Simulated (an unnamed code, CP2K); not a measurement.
A CP2K input for a self-consistent single point of CsPbI₃ (P1, 5 atoms in the cell) (DFT PBE, GPW, DZVP-MOLOPT-SR-GTH basis, GTH-PBE potentials (GTH_POTENTIALS)):

```
&GLOBAL
  PROJECT calc
  RUN_TYPE ENERGY_FORCE
  PRINT_LEVEL MEDIUM
&END GLOBAL
&FORCE_EVAL
  METHOD Quickstep
  STRESS_TENSOR ANALYTICAL
  &DFT
    BASIS_SET_FILE_NAME BASIS_MOLOPT
    POTENTIAL_FILE_NAME GTH_POTENTIALS
    &QS
      METHOD GPW
      EPS_DEFAULT 1E-11
    &END QS
    &MGRID
      CUTOFF 500
      REL_CUTOFF 60
      NGRIDS 5
    &END MGRID
    &SCF
      SCF_GUESS ATOMIC
      EPS_SCF 1E-7
      MAX_SCF 100
      ADDED_MOS 7
      &DIAGONALIZATION
        ALGORITHM STANDARD
      &END DIAGONALIZATION
      &MIXING
        METHOD BROYDEN_MIXING
        ALPHA 0.3
        NBUFFER 8
        BETA 1.5
      &END MIXING
      &SMEAR ON
        METHOD FERMI_DIRAC
        ELECTRONIC_TEMPERATURE [K] 232.09
      &END SMEAR
    &END SCF
    &KPOINTS
      SCHEME MONKHORST-PACK 5 5 5
    &END KPOINTS
    &XC
      &XC_FUNCTIONAL PBE
      &END XC_FUNCTIONAL
    &END XC
    &PRINT
      &MO
        EIGENVALUES T
        OCCUPATION_NUMBERS T
        NDIGITS 8
        FILENAME mo
        &EACH
          QS_SCF 0
        &END EACH
        ADD_LAST NUMERIC
      &END MO
      &MULLIKEN ON
      &END MULLIKEN
    &END PRINT
  &END DFT
  &SUBSYS
    &CELL
      ABC 6.36864000 6.36864000 6.36864000
      ALPHA_BETA_GAMMA 90.00000000 90.00000000 90.00000000
      PERIODIC XYZ
    &END CELL
    &COORD
      SCALED
      Cs       0.49339900     0.50655600     0.49959400
      Pb      -0.00110100     0.00627000    -0.00229300
      I        0.00833700    -0.01170100     0.50526500
      I        0.50576800    -0.00437300     0.00608800
      I       -0.00640300     0.50324700    -0.00865300
    &END COORD
    &KIND Cs
      BASIS_SET DZVP-MOLOPT-SR-GTH
      POTENTIAL GTH-PBE-q9
    &END KIND
    &KIND Pb
      BASIS_SET DZVP-MOLOPT-SR-GTH
      POTENTIAL GTH-PBE-q4
    &END KIND
    &KIND I
      BASIS_SET DZVP-MOLOPT-SR-GTH
      POTENTIAL GTH-PBE-q7
    &END KIND
  &END SUBSYS
  &PRINT
    &FORCES ON
    &END FORCES
    &STRESS_TENSOR ON
    &END STRESS_TENSOR
  &END PRINT
&END FORCE_EVAL
```

Problem. Give the unnamed-code input for the same structure, mesh, smearing and functional.

Solution. One input that does it (others would too):

Unnamed-code input:
```yaml
# CsPbI3
crystal:
  lattice:
    - [6.368640, 0.000000, 0.000000]
    - [0.000000, 6.368640, 0.000000]
    - [0.000000, 0.000000, 6.368640]
  atoms:
    - { symbol: Cs, position_ang: [3.142281, 3.226073, 3.181734] }
    - { symbol: Pb, position_ang: [-0.007012, 0.039931, -0.014603] }
    - { symbol: I, position_ang: [0.053095, -0.074519, 3.217851] }
    - { symbol: I, position_ang: [3.221054, -0.027850, 0.038772] }
    - { symbol: I, position_ang: [-0.040778, 3.204999, -0.055108] }
basis:
  ecutwfc: 420.0
kpoints:
  mp_grid:
    grid: [5, 5, 5]
hamiltonian:
  xc: pbe
  pseudopotentials:
    paw: { folder: ./paw }
    kind: paw
scf:
  occupations:
    method: fermi_dirac
    width: 0.02
output:
  forces: true
  eigenvalues: true
  stress: true
```

Basis, cutoffs, solver keys and any potentials are the target program's own. This input uses DFT, PBE, plane waves, PAW files.

The starting cell comes from a database of computed structures (which also holds hypothetical and non-ambient phases and stackings), without a prior relaxation at this level. Its lattice was rescaled by a random factor within 2.5 % of one. For this run, on top of that: atoms moved at random.
